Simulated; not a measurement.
**Alloy series in Rb**

Consider Rb in the bcc (W type) structure (space group Im-3m, No. 229).

```
CELL_PARAMETERS angstrom
     -2.78754     2.78754     2.78754
      2.78754    -2.78754     2.78754
      2.78754     2.78754    -2.78754
ATOMIC_POSITIONS crystal
  Rb 0.00000 0.00000 0.00000
```

The other end (x = 1) is Sr in the bcc (W type) structure (space group Im-3m, No. 229; a model cell): 51.05 Å³/atom, gap zero; this end may not be an ambient phase.

Sr replaces a fraction x of Rb; each row is one arrangement (x, atoms in the cell, starting space group or random), fully relaxed.

Levels (PAW): PBEsol (420 eV, no spin-orbit coupling); r2SCAN (500 eV, spin-orbit coupling left out).

Pressures by level, all at the geometries relaxed with PBEsol:

| case | PBEsol | r2SCAN |
|---|---|---|
| base | 0.0 GPa | 0.3 GPa |
| x(Sr) = 0.333, 3 atoms, I4/mmm | 0.0 GPa | … |
| x(Sr) = 0.5, 4 atoms, Cmme | 0.0 GPa | … |
| x(Sr) = 0.75, 4 atoms, P4/mmm (arrangement B) | 0.0 GPa | … |
| x(Sr) = 0.75, 4 atoms, P4/mmm (arrangement A) | 0.0 GPa | … |

Q: What belongs in the blanks?

A: 
- x(Sr) = 0.333, 3 atoms, I4/mmm, r2SCAN: 0.5 GPa
- x(Sr) = 0.5, 4 atoms, Cmme, r2SCAN: 0.6 GPa
- x(Sr) = 0.75, 4 atoms, P4/mmm (arrangement B), r2SCAN: 0.8 GPa
- x(Sr) = 0.75, 4 atoms, P4/mmm (arrangement A), r2SCAN: 0.9 GPa

Single points use the geometry relaxed with PBEsol. Their cutoffs differ, which shifts pressures a little. These are small ordered cells, not random alloys; other orderings at the same x differ. Stability against distortions was not tested. All final runs are without spin polarisation. An odd electron count without spin: RbSr3. Under x(Sr) = 0.333, 3 atoms, I4/mmm and x(Sr) = 0.75, 4 atoms, P4/mmm the cell changed shape so far that it is another structure. This is not the structure that Sr has at room temperature and ambient pressure.
